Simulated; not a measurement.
Cell and atoms of amorphous indium oxide (In20O30):

```
CELL_PARAMETERS angstrom
      8.88365     0.00000     0.00000
      0.00000     8.88365     0.00000
      0.00000     0.00000     8.88365
ATOMIC_POSITIONS crystal
  In 0.09488 0.83811 0.19292
  In 0.90866 0.37804 0.25546
  In 0.10169 0.51180 0.55673
  In 0.33394 0.82904 0.47285
  In 0.47975 0.47450 0.42076
  In 0.41777 0.62446 0.78335
  In 0.44701 0.97336 0.99853
  In 0.80932 0.66055 0.97921
  In 0.79653 0.03764 0.08210
  In 0.10674 0.83627 0.83013
  In 0.98127 0.09019 0.51961
  In 0.70884 0.90435 0.71466
  In 0.24892 0.17825 0.28541
  In 0.35704 0.20375 0.67322
  In 0.75284 0.71272 0.36374
  In 0.03505 0.22182 0.89656
  In 0.76220 0.34960 0.72136
  In 0.23506 0.52459 0.11392
  In 0.57009 0.34605 0.03014
  In 0.63041 0.11274 0.39496
  O  0.20614 0.70639 0.64747
  O  0.58031 0.11646 0.15917
  O  0.51842 0.69404 0.36238
  O  0.85295 0.15494 0.30591
  O  0.66180 0.87645 0.94941
  O  0.49365 0.16363 0.85664
  O  0.15650 0.08656 0.72820
  O  0.63213 0.32093 0.51895
  O  0.64949 0.52219 0.84006
  O  0.40036 0.36212 0.23341
  O  0.89016 0.75981 0.76980
  O  0.75428 0.92241 0.48019
  O  0.80066 0.25864 0.97149
  O  0.20904 0.64908 0.31792
  O  0.89483 0.53890 0.43632
  O  0.36813 0.45308 0.93918
  O  0.10143 0.29045 0.43737
  O  0.72661 0.50873 0.16092
  O  0.01951 0.00080 0.99824
  O  0.99324 0.40492 0.74503
  O  0.05319 0.65862 0.02502
  O  0.40402 0.08026 0.47060
  O  0.31769 0.78620 0.93650
  O  0.10060 0.31834 0.11645
  O  0.85060 0.82010 0.18290
  O  0.49826 0.80887 0.65814
  O  0.34086 0.43531 0.61052
  O  0.29100 0.98166 0.17286
  O  0.83001 0.11873 0.69610
  O  0.12166 0.94345 0.41074
```

Methods: PBE, scalar-relativistic without spin-orbit coupling; r2SCAN, scalar-relativistic without spin-orbit coupling; HSE06, scalar-relativistic without spin-orbit coupling; PBE0, scalar-relativistic without spin-orbit coupling. Neutral PBE cell, which sets geometry, pressure and energy: sampling: a 2×2×2 Γ-centred mesh; Fermi-Dirac width 0.02 eV; no spin polarisation. Exact exchange is cut at the faces of this 9 Å cell, which leaves hybrid gaps a finite-size error.

Preparation: random packing, a CHGNet melt and quench, and a DFT relaxation. O atoms were pushed apart under 1.9 Å during the dynamics, to hinder bonds among them. The hot cell started wider than the set density and was brought back towards it in steps. It is the lowest in DFT energy of 2 quenches. It is a model cell: composition and starting density were chosen by hand, and all elements were melted together. No dispersion term was used. Its density started from a set value of 6.03 and ended at 6.58 g/cm³. The quench (nominally 180 K/ps over its main leg) was far faster than any real one, so the model tends to hold more defects than a real film. Values belong to this one cell and scatter from quench to quench. The volume was free in the relaxation, at fixed shape.

Question: Give the pressure, the energy against reference phases and the spacing of the highest filled and lowest empty levels.

Answer: 
* **Pressure on a 2×2×2 Γ-centred mesh**: 0.07 GPa
* **Largest force and stress component on that mesh (the relaxation ran on the zone centre alone)**: 0.12 eV/Å and 2.6 GPa
* **Energy relative to bixbyite In2O3 (lowest mix at this level among the phases computed, not always the ambient ones)**: 0.167 eV/atom
* **Level gap on a 2×2×2 Γ-centred mesh (PBE)**: 0.32 eV
* **Level gap at the zone centre (PBE)**: 0.31 eV
* **Level gap at the zone centre (r2SCAN)**: 0.75 eV
* **Level gap at the zone centre (HSE06)**: 1.76 eV
* **Level gap at the zone centre (PBE0)**: 2.49 eV
* **Distance between the nearest levels spread over more than a fifth of the atoms or a third of the atoms of their main element (six at least) (PBE, zone centre)**: 0.51 eV

Question: At PBE and the zone centre, how localised are the states just below and above the Fermi level (participation number: the atoms over which a state spreads)?

Answer: The highest filled state is spread over 4.0 atoms' worth, largest on O46, with weights by element (charge in smoothed Voronoi cells) O 0.96, In 0.04. The lowest empty state is spread over 47.4 atoms' worth, largest on O31, with weights by element (charge in smoothed Voronoi cells) O 0.57, In 0.43.

At PBE the levels at the filled edge of the gap are localised (band-tail or defect states). The spacing is a value of this one cell.

Bonds are counted up to In-In 3.12 Å, In-O 2.74 Å, O-O 1.58 Å. Two cations that share two anions don't count as bonded, nor two that share one unless they lie closer than In-In 3.04 Å.
